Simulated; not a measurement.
**YNi2B2C: response to strain and stress**

The reference is YNi2B2C (space group I4/mmm, No. 139; a = 3.502 Å, c = 10.330 Å; non-magnetic; a cell from a computed database, its experimental status unchecked). Axes: x, y, z lie along a, b, c of the conventional cell.

Strains are applied to the cell and any free atomic positions relax; under stress the whole cell relaxes.

All numbers come from PBEsol/PAW, scalar-relativistic without spin-orbit coupling.

Notes on the quantities. energy relative to the base: free energy F.

```json
[
 {"change": "base", "space group": "I4/mmm (No. 139)", "energy relative to the base": "0 meV/atom", "shortest interatomic distance": "2.820 bohr"},
 {"change": "uniaxial stress, 2 GPa compression along x", "space group": "Immm (No. 71)", "energy relative to the base": "?", "shortest interatomic distance": "2.820 bohr"},
 {"change": "uniaxial stress, 3 GPa tension along z", "space group": "I4/mmm (No. 139)", "energy relative to the base": "+1.4 meV/atom", "shortest interatomic distance": "?"},
 {"change": "tensor shear ε_yz = −1.17 %", "space group": "C2/m (No. 12)", "energy relative to the base": "+1.2 meV/atom", "shortest interatomic distance": "2.821 bohr"}
]
```

Problem. What belongs in the blanks?

Solution. 
- uniaxial stress, 2 GPa compression along x, energy relative to the base: +0.7 meV/atom
- uniaxial stress, 3 GPa tension along z, shortest interatomic distance: 2.829 bohr

Without a gap, meshes like the base's 15×15×15 leave anisotropic stresses uncertain by several tenths of a GPa, and small strain energies with them. Stability under load was not tested beyond the relaxation. Seeded moments were not kept for the base. All final runs are without spin polarisation. An odd electron count without spin: YNi2B2C.
